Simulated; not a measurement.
Consider the following.

End structure of the clean (0001) surface of MoP (2x2 supercell, cut with top plane P):

```yaml
crystal:
  lattice:
    - [6.48454, 0.00000, 0.00000]
    - [-3.24227, 5.61578, 0.00000]
    - [0.00000, 0.00000, 29.00000]
  atoms:
    - { symbol: P, position: [0.33333, 0.16667, 0.33506] }
    - { symbol: P, position: [0.33333, 0.66667, 0.33506] }
    - { symbol: P, position: [0.83333, 0.16667, 0.33506] }
    - { symbol: P, position: [0.83333, 0.66667, 0.33506] }
    - { symbol: Mo, position: [0.00000, 0.00000, 0.38923] }
    - { symbol: Mo, position: [0.00000, 0.50000, 0.38923] }
    - { symbol: Mo, position: [0.50000, 0.00000, 0.38923] }
    - { symbol: Mo, position: [0.50000, 0.50000, 0.38923] }
    - { symbol: P, position: [0.33333, 0.16667, 0.44547] }
    - { symbol: P, position: [0.33333, 0.66667, 0.44547] }
    - { symbol: P, position: [0.83333, 0.16667, 0.44547] }
    - { symbol: P, position: [0.83333, 0.66667, 0.44547] }
    - { symbol: Mo, position: [0.00000, 0.00000, 0.50000] }
    - { symbol: Mo, position: [0.00000, 0.50000, 0.50000] }
    - { symbol: Mo, position: [0.50000, 0.00000, 0.50000] }
    - { symbol: Mo, position: [0.50000, 0.50000, 0.50000] }
    - { symbol: P, position: [0.33333, 0.16667, 0.55453] }
    - { symbol: P, position: [0.33333, 0.66667, 0.55453] }
    - { symbol: P, position: [0.83333, 0.16667, 0.55453] }
    - { symbol: P, position: [0.83333, 0.66667, 0.55453] }
    - { symbol: Mo, position: [0.00000, 0.00000, 0.61077] }
    - { symbol: Mo, position: [0.00000, 0.50000, 0.61077] }
    - { symbol: Mo, position: [0.50000, 0.00000, 0.61077] }
    - { symbol: Mo, position: [0.50000, 0.50000, 0.61077] }
    - { symbol: P, position: [0.33333, 0.16667, 0.66494] }
    - { symbol: P, position: [0.33333, 0.66667, 0.66494] }
    - { symbol: P, position: [0.83333, 0.16667, 0.66494] }
    - { symbol: P, position: [0.83333, 0.66667, 0.66494] }
```

Model: 28-atom slab, 9.6 Å thick at the start (thin: gaps and levels are the slab's own), 5x5x1 mesh, Fermi-Dirac 0.1 eV, dipole correction, 12 atoms held, the rest relaxed; held to the start's symmetry, so lower structures may exist; no spin, no spin-orbit, no U.

Question: What work function of the top face does PBE run with an electronic-structure code give?

Answer: 5.55 eV
